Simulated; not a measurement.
Given:

End structure of Pt on a Ni site (middle of the slab) in a 3x3 cell of the 1x1 (111) surface of fcc Ni, ferromagnetic:

```yaml
crystal:
  lattice:
    - [7.46572, 0.00000, 0.00000]
    - [-3.73286, 6.46550, 0.00000]
    - [0.00000, 0.00000, 25.50000]
  atoms:
    - { symbol: Ni, position: [0.11111, 0.22222, 0.38155] }
    - { symbol: Ni, position: [0.11111, 0.55556, 0.38155] }
    - { symbol: Ni, position: [0.11111, 0.88889, 0.38155] }
    - { symbol: Ni, position: [0.44444, 0.22222, 0.38155] }
    - { symbol: Ni, position: [0.44444, 0.55556, 0.38155] }
    - { symbol: Ni, position: [0.44444, 0.88889, 0.38155] }
    - { symbol: Ni, position: [0.77778, 0.22222, 0.38155] }
    - { symbol: Ni, position: [0.77778, 0.55556, 0.38155] }
    - { symbol: Ni, position: [0.77778, 0.88889, 0.38155] }
    - { symbol: Pt, position: [0.22222, 0.11111, 0.46244] }
    - { symbol: Ni, position: [0.22247, 0.45003, 0.46149] }
    - { symbol: Ni, position: [0.22247, 0.77245, 0.46149] }
    - { symbol: Ni, position: [0.56088, 0.11086, 0.46149] }
    - { symbol: Ni, position: [0.56088, 0.45003, 0.46149] }
    - { symbol: Ni, position: [0.55556, 0.77778, 0.46122] }
    - { symbol: Ni, position: [0.88331, 0.11086, 0.46149] }
    - { symbol: Ni, position: [0.88889, 0.44444, 0.46103] }
    - { symbol: Ni, position: [0.88331, 0.77245, 0.46149] }
    - { symbol: Ni, position: [0.99573, 0.99786, 0.54347] }
    - { symbol: Ni, position: [0.99952, 0.33381, 0.54169] }
    - { symbol: Ni, position: [0.99952, 0.66571, 0.54169] }
    - { symbol: Ni, position: [0.33547, 0.99786, 0.54347] }
    - { symbol: Ni, position: [0.33547, 0.33760, 0.54347] }
    - { symbol: Ni, position: [0.33393, 0.66696, 0.54207] }
    - { symbol: Ni, position: [0.66637, 0.99941, 0.54207] }
    - { symbol: Ni, position: [0.66762, 0.33381, 0.54169] }
    - { symbol: Ni, position: [0.66637, 0.66696, 0.54207] }
    - { symbol: Ni, position: [0.11077, 0.22256, 0.62114] }
    - { symbol: Ni, position: [0.11113, 0.55557, 0.62056] }
    - { symbol: Ni, position: [0.11077, 0.88821, 0.62114] }
    - { symbol: Ni, position: [0.44512, 0.22256, 0.62114] }
    - { symbol: Ni, position: [0.44476, 0.55619, 0.62132] }
    - { symbol: Ni, position: [0.44476, 0.88857, 0.62132] }
    - { symbol: Ni, position: [0.77777, 0.22220, 0.62056] }
    - { symbol: Ni, position: [0.77777, 0.55557, 0.62056] }
    - { symbol: Ni, position: [0.77714, 0.88857, 0.62132] }
```

Set-up: 36 atoms, 6.0 Å thick at the start (thin: gaps and levels are the slab's own); mesh 5x5x1; 0.1 eV smearing; dipole correction on; the 9 atoms of the bottom plane held, the rest relaxed (the held plane touches the Pt and keeps force components of up to 0.32 eV/Å, so the strain around Pt is only partly relieved and the formation energy is that of the substitution in this constrained slab); start symmetry kept, larger cells not searched; spin-polarised, no spin-orbit, no U.

Question: What is the computed work function of the top face (PBE)?

Answer: 5.08 eV

Question: Estimate the formation energy of the Pt substitution (one Ni swapped for Pt), against the clean slab and the reservoirs fcc Ni, ferromagnetic, and fcc Pt, that PBE returns for this input.

Answer: -0.019 eV

Question: Predict the change of the step from the bottom to the top vacuum level, against the clean slab from PBE.

Answer: -0.027 eV
